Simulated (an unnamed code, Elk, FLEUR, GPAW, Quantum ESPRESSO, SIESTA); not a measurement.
# FeCo (Pm-3m, 2 atoms in the cell) computed with different codes at matched settings

Self-consistent single point, at a second geometry (lattice scaled by 0.98). First geometry:

```xyz
2
Lattice="2.7868 0.0000 0.0000 0.0000 2.7868 0.0000 0.0000 0.0000 2.7868" Properties=species:S:1:pos:R:3 pbc="T T T"
Fe     0.0000     0.0000     0.0000
Co     1.3934     1.3934     1.3934
```
Moments meant for the start (each program seeds them in its own way; μB, in the order of the atoms Fe Co): 4.0 3.0.

Shared settings, as the unnamed code writes them: kpoints.mp_grid.grid = 16 16 16; scf.occupations.method = gaussian; scf.occupations.width = 0.0037 Ry. Potentials and cutoffs stand in the table.

```tsv
code	model	ΔF from the first geometry (meV/atom)	pressure (GPa)	size of the net moment (μB/atom)	cutoff
GPAW	PBE, GPAW PAW datasets PBE (gpaw-data 1.0.1)	97.9	33.76	2.18	800 eV
unnamed code	PBE, default PAW files	87.3	31.22	2.18	default
Elk	PBE, all-electron FP-LAPW, Elk's shipped species files, APW+lo basis with extra local orbitals	–	–	2.17	rgkmax 7.5
SIESTA	GGA PBE, numerical atomic orbitals DZP, PseudoDojo PBE standard norm-conserving potentials (rewritten from UPF to PSML)	61.9	24.41	2.20	grid 350 Ry
FLEUR	PBE, all-electron FLAPW (FLEUR), scalar-relativistic valence	–	–	2.18	Kmax 4 1/bohr
Quantum ESPRESSO	PBE, PSlibrary PAW (PBE) pseudopotentials	89.4	31.64	2.17	55 Ry
```

For GPAW (by 0.5 GPa) the energy change implies a higher mean pressure, against the two pressures, than for the other programs: a sign of finite-basis (Pulay) stress.

A dash marks a value that a program does not give, or that is left out as unsure.

On the unnamed code's run: the magnetic order is the one reached from the typed start; others were not searched systematically.

The spread over the programs that give each value: ΔF from the first geometry within 36.0 meV/atom; pressure within 9.35 GPa; size of the net moment within 0.03 μB/atom.

SIESTA uses small atom-centred bases, whose incompleteness enters pressures, forces and empty levels differently from a plane-wave cutoff. Elk and FLEUR treat all electrons, but the usual bases taken here (sphere radii, linearisation, local orbitals, empty states) were not tested for convergence, so the values are no reference for the others. The unnamed code's pressure is given at a fixed set of plane waves, as the other plane-wave codes print theirs; with its correction for the finite basis it is 31.39 GPa. In the pressure, GPAW (by 2.12) and SIESTA (by 7.23) lie more than 1 GPa from the median of the plane-wave programs.

The starting cell comes from a database of computed structures (which also holds hypothetical and non-ambient phases and stackings), without a prior relaxation at this level. Its lattice was rescaled by a random factor within 2.5 % of one. For this run, on top of that: lattice scaled by 0.98.

Keys are those of the unnamed code.
